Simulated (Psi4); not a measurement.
Psi4 1.11, unrestricted PBE0/def2-svpd: CCCC[O], charge 0, multiplicity 2, 14 atoms. The geometry is a generated start, not checked to be a minimum at this level.

- task = energy
- method = pbe0
- basis = def2-svpd
- memory = 3 GB
- maxiter = 100
- keys of the molecule block = symmetry c1
- scf_type = df (default)
- guess = auto, which took SAD (default)
- scf_initial_accelerator = adiis (default)
- e_convergence = 1e-06 (default)
- d_convergence = 1e-06 (default)
- dft_radial_points = 75 (default)
- dft_spherical_points = 302 (default)
- basis functions = 175
- grid points = 298937

```xyz
14

C      1.9424    -0.2011     0.1269
C      0.4825    -0.5957    -0.0453
C     -0.4472     0.6144     0.0738
C     -1.9042     0.1866    -0.1346
O     -2.4371    -0.6074     0.7613
H      2.2402     0.5055    -0.6448
H      2.1019     0.2698     1.0955
H      2.5810    -1.0760     0.0545
H      0.1933    -1.3220     0.7159
H      0.3451    -1.0660    -1.0211
H     -0.3399     1.0479     1.0696
H     -0.1812     1.3687    -0.6692
H     -2.5365     1.1088    -0.2155
H     -2.0402    -0.2335    -1.1668
```

Charge 0 and multiplicity 2 are set for this test and not shown to be the ground state.

One run each on 2 threads. Values of diis_max_vecs tried: 3, 6, 10 (default), 20.

Question: Which value of diis_max_vecs needs the fewest SCF iterations, and what happens away from it?

Answer: Fewest SCF iterations, within one of each other: 6 with 15, 10 (default) with 14, 20 with 14. The count rises to 32 at 3. All converge to one solution.

| diis_max_vecs | SCF iterations | end |
|---|---|---|
| 3 | 32 | same solution |
| 6 | 15 | same solution |
| 10 (default) | 14 | same solution |
| 20 | 14 | same solution |
